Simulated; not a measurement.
## A constructed model of the (111)A surface of zinc-blende InP (in the relaxation 2 In–In bonds formed; like top atoms buckled by 1.1 Å), In-terminated, In trimer, 2x2 (bottom of the slab: 3 H on 4 bottom sites)

Computed with PBE (plane waves to 420 eV, PAW).

Slab: 38 atoms, 15.4 Å thick at the start with caps and adatoms; k 3x3x1, smearing 0.025 eV, dipole-corrected; 8 atoms held, the rest relaxed; symmetry of the start imposed; no spin, no spin-orbit, no U. It is one candidate, not shown to be the stable structure of the face.

```yaml
gap_of_the_slab_on_its_k_mesh: 0.29 eV
highest_filled_level_below_the_top_vacuum_level: 4.15 eV
energy_released_by_relaxation: 2.02 eV
cost: about 40 core-minutes (a rough figure)
```
